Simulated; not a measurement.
Response to strain in WS2

Take WS2 (space group P6_3/mmc, No. 194; a = 3.115 Å, c = 11.772 Å; layered, stacked along the Cartesian z axis) as the base. Axes: x lies along a and z along c of the hexagonal cell.

Strains are applied to the cell and any free atomic positions relax.

All numbers come from plane-wave PAW DFT at the PBEsol-D3(BJ) level (unnamed code 420 eV), no spin-orbit coupling.

Notes on the quantities. energy relative to the base: free energy F.

```csv
change,shortest interatomic distance,width of the top valence band,band gap,energy relative to the base
base,2.389 Å,2.05 eV,0.65 eV,0 meV/atom
uniaxial strain ε_zz = −3.00 %,2.384 Å,2.18 eV,0.46 eV,+5.6 meV/atom
uniaxial strain ε_zz = −2.40 %,2.385 Å,2.16 eV,0.50 eV,+3.4 meV/atom
uniaxial strain ε_zz = −1.80 %,[?],[?],[?],[?]
uniaxial strain ε_zz = −1.20 %,2.387 Å,2.10 eV,0.58 eV,+0.8 meV/atom
uniaxial strain ε_zz = −0.60 %,2.388 Å,2.08 eV,0.62 eV,+0.2 meV/atom
```

Some entries are withheld; estimate them.


- uniaxial strain ε_zz = −1.80 %, shortest interatomic distance: 2.386 Å
- uniaxial strain ε_zz = −1.80 %, width of the top valence band: 2.13 eV
- uniaxial strain ε_zz = −1.80 %, band gap: 0.54 eV
- uniaxial strain ε_zz = −1.80 %, energy relative to the base: +1.9 meV/atom

With W present, leaving out spin-orbit coupling can change the band edges. Whether these cells are dynamically stable was not tested.
